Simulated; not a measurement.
Uncharged defects in Ge (diamond)

Each row is a formation energy against the perfect crystal and the reservoirs in brackets; V_X is an empty X site, X_Y an X atom on a Y site, X_i an atom off the sites. Values in eV.

Computed with an electronic-structure code (plane waves, PAW), its PAW set soft_1, cutoff 420 eV, 500 eV for r2SCAN. The structures are at rest with PBE, within the held lattices; other levels are single points on them. Neutral cells; Fermi-Dirac smearing of at most 0.10 eV in the solids, energies taken to zero width. The lattices are those relaxed with PBE, so at other levels the solids can be strained, which adds to the spread. Larger cells are relaxed from a start prepared with the learned potential CHGNet till forces fall under 0.03 eV/Å, which some starts already meet. A dispersion term (D3(BJ), or D4 for r2SCAN) was computed beside these levels and is taken off wherever the name lacks it. Space groups of crystals are read within 0.01 Å. Nuclei at rest; no vibrational terms. No structure search was made; lower ones may exist. The runs are scalar-relativistic, without spin-orbit coupling. No correction for cell size. For some rows: the cell is small for its defects, so this is an ordered compound on the host's lattice rather than an isolated defect. For some rows: mesh and cell size may move defect energies by 0.1 eV or more. For some rows a cell is symmetric and got no random move, so less symmetric positions weren't tried.

| system | PBE | r2SCAN |
|---|---|---|
| 2 H_i (8 sites; H_i amid 1 H; H_i amid 1 H; 0.8 Å apart; H2 (gas)) | 1.02 | 1.06 |
| V_Ge (64 sites; V_Ge amid 4 Ge) | 2.19 | ? |
| Sn_Ge (54 sites; Sn (white tin)) | 0.26 | 0.01 |
| Sn_i + 2 V_Ge (54 sites; V_Ge amid 4 Ge; Sn_i amid 6 Ge; 1.2 Å apart; Sn (white tin)) | 1.43 | 1.98 |

### Question
Complete the blanks.

### Answer

- V_Ge (64 sites; V_Ge amid 4 Ge), r2SCAN: 3.12

The program is a first-principles code.
